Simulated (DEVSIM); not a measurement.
Device: TiN/Al2O3/SiO2/p-Si capacitor, at 300 K.

```
layer (left to right)  material  thickness (nm)  Na (cm⁻³)
---------------------  --------  --------------  ---------
1                         Al2O3            2.70          -
2                          SiO2            1.40          -
3                            Si            5700       1e16
```

Metal gate on the left, work function 4.7 eV. Fixed charge at the semiconductor interface 1.5e10 cm⁻² (in units of +e); interface traps 1e12 cm⁻² eV⁻¹, uniform in energy, neutral level at 0.7 of the gap above the valence band.

This is a model device: material constants are rounded textbook-type values typed into the input, and sizes, dopings and lifetimes were drawn at random. Values at 300 K.

```csv
parameter,Al2O3,SiO2,Si
gap (eV),6.8,9,1.124
affinity (eV),1.35,0.9,4.05
permittivity,9,3.9,11.7
Nc (cm⁻³),-,-,2.86e19
Nv (cm⁻³),-,-,3.1e19
```

Simulated with DEVSIM: 1D Poisson equation in equilibrium, Boltzmann statistics, complete ionisation; no quantum confinement or tunnelling. Metal contacts follow the ideal Schottky-Mott rule: no Fermi-level pinning, no interface dipoles.

Task: Tabulate band edges, carrier densities and field at 0.3 V on the gate.

Result: Energies count from the Fermi level of the right contact; mesh points crowd at the junctions.

| x (μm) | Ec (eV) | Ev (eV) | n (cm⁻³) | p (cm⁻³) | field (V/cm) |
|---|---|---|---|---|---|
| 0.000 | 3.050 | -3.750 | < 1e2 | < 1e2 | 41000 |
| 0.001047 | 3.054 | -3.746 | < 1e2 | < 1e2 | 41000 |
| 0.002134 | 3.059 | -3.741 | < 1e2 | < 1e2 | 41000 |
| 0.003090 | 3.515 | -5.485 | < 1e2 | < 1e2 | 96000 |
| 0.004036 | 3.524 | -5.476 | < 1e2 | < 1e2 | 96000 |
| 0.005470 | 0.380 | -0.744 | 1.2e13 | 9800000 | 40000 |
| 0.008842 | 0.393 | -0.731 | 7.1e12 | 1.6e7 | 39000 |
| 0.02100 | 0.440 | -0.684 | 1.2e12 | 1.0e8 | 37000 |
| 0.04508 | 0.525 | -0.599 | 4.3e10 | 2.7e9 | 34000 |
| 0.09797 | 0.681 | -0.443 | 1.0e8 | 1.1e12 | 25000 |
| 0.2247 | 0.882 | -0.242 | 44000 | 2.6e15 | 6900 |
| 0.6813 | 0.916 | -0.208 | 12000 | 1.0e16 | ≈ 0 |
| 1.586 | 0.916 | -0.208 | 12000 | 1.0e16 | ≈ 0 |
| 3.456 | 0.916 | -0.208 | 12000 | 1.0e16 | ≈ 0 |
| 4.970 | 0.916 | -0.208 | 12000 | 1.0e16 | ≈ 0 |
| 5.390 | 0.916 | -0.208 | 12000 | 1.0e16 | ≈ 0 |
| 5.570 | 0.916 | -0.208 | 12000 | 1.0e16 | ≈ 0 |
| 5.647 | 0.916 | -0.208 | 12000 | 1.0e16 | ≈ 0 |
| 5.686 | 0.916 | -0.208 | 12000 | 1.0e16 | ≈ 0 |
| 5.697 | 0.916 | -0.208 | 12000 | 1.0e16 | ≈ 0 |
| 5.702 | 0.916 | -0.208 | 12000 | 1.0e16 | ≈ 0 |
| 5.704 | 0.916 | -0.208 | 12000 | 1.0e16 | ≈ 0 |
